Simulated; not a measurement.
Take SnSe2 in the CdI2 type structure (space group P-3m1, No. 164; a = 3.8403 Å, c = 6.0057 Å; layered, stacked along the Cartesian z axis) as the base.

All numbers come from PBE-D3(BJ), without spin-orbit coupling.

Before the change:

- Band gap = 0.36 eV

It is then changed as follows: the layers are restacked (two layers a cell, second turned by 180° and not shifted, start P6_3/mmc; a/√3 is a third of the long diagonal of a hexagonal layer's cell, and shifts in brackets are in units of the in-plane vectors) and relaxed.

Starting cell:

```
CELL_PARAMETERS angstrom
     -1.92014    -3.32578     0.00000
     -1.92014     3.32578     0.00000
      0.00000     0.00000   -12.01138
ATOMIC_POSITIONS crystal
  Se 0.66667 0.33333 0.00000
  Sn 0.00000 0.00000 0.86733
  Se 0.33333 0.66667 0.73467
  Se 0.33333 0.66667 0.50000
  Sn 0.00000 0.00000 0.36733
  Se 0.66667 0.33333 0.23467
```

### Question
Predict the new gap character.

### Answer
The gap character (in this cell's own zone, which can be folded) comes out as indirect, Γ–M (25 % along) → M.

### Question
Predict the new band gap.

### Answer
The band gap goes up by 0.10 eV (0.36 eV → 0.46 eV).

### Question
How does this affect the energy relative to the base?

### Answer
The energy grows by 41 meV/atom.

Whether these cells are dynamically stable was not tested. k-point labels follow each cell's own Brillouin zone.
